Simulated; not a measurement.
An input (PBE/PAW, scalar-relativistic without spin-orbit coupling):

Input:
```yaml
crystal:
  lattice:
    - [0.0287280221, 2.52000194, 2.52000194]
    - [2.52000194, 0.0287280221, 2.52000194]
    - [2.5487299621, 2.5487299621, 0]
  atoms:
    - { symbol: Pb, position: [0, 0, 0] }
basis: { ecutwfc: 420, ecutrho_ratio: 4, xc_grid: 2, fft_grid_basis: typed }
kpoints: { mp_grid: { grid: [23, 23, 23] } }
hamiltonian:
  xc: pbe
  dispersion: none
  pseudopotentials: { kind: paw }
scf: { occupations: { method: fermi_dirac, width: 0.1 }, convergence: { dr2_threshold: 0.0000000001 } }
relax: { f_tol: 0.005, max_steps: 50 }
output: { forces: true, stress: true }
checkpoint: { write: state.ck, write_every: 1000 }
```

Task: Which symmetry and how many k-points will the program report, and about how many plane waves at Γ?

Result: Space group Immm (ITA 71) with 8 operations, k-points 1728 of 12167, and 611 plane waves at Γ.

The cells carry an imposed strain or load. Whether these cells are dynamically stable was not tested. The cell was made from Pb in the fcc (Cu type) structure (space group Fm-3m, No. 225) by this change: tensor shear ε_xy = +1.14 %.
